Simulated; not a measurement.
Consider a (0001) superlattice of 6 layers of AlN and 6 of Al0.625Ga0.375N (both in the wurtzite type), in-plane lattice that of AlN; the cell holds Al39N48Ga9 (the alloy is one fixed pattern in a 16-atom cell, repeated, and so ordered). Offsets are the edge of Al0.625Ga0.375N less that of AlN.

Methods: PBE (plane waves to 420 eV, PAW); HSE06 (plane waves to 420 eV, PAW). Geometries and values that name no level are of the first. Scalar-relativistic, without spin–orbit coupling; PBE gaps are too small against experiment. Its k-point mesh 5×5×1, Fermi–Dirac width 0.01 eV. HSE06 ran on meshes of its own (9×9×4, 3×3×3); its edges and gaps are taken over the mesh and over extra points off it, mostly where PBE has its edges.

Task: Predict its period, gap and band alignment.

Result: 
| Quantity | Result |
|---|---|
| period | 30.47 Å |
| in-plane lattice vector | 6.260 Å |
| PBE gap of the superlattice over the mesh and listed points off it | 3.33 eV |
| slope of the mean potential energy in AlN | +2.3 MV/cm × e |
| slope of the mean potential energy in Al0.625Ga0.375N | -2.0 MV/cm × e |
| valence offset, Al0.625Ga0.375N less AlN (PBE) | +0.10 eV |
| conduction offset, Al0.625Ga0.375N less AlN (PBE) | -0.76 eV |
| valence offset, Al0.625Ga0.375N less AlN (HSE06 edges on the PBE line-up) | +0.13 eV |
| conduction offset, Al0.625Ga0.375N less AlN (HSE06 edges on the PBE line-up) | -0.75 eV |
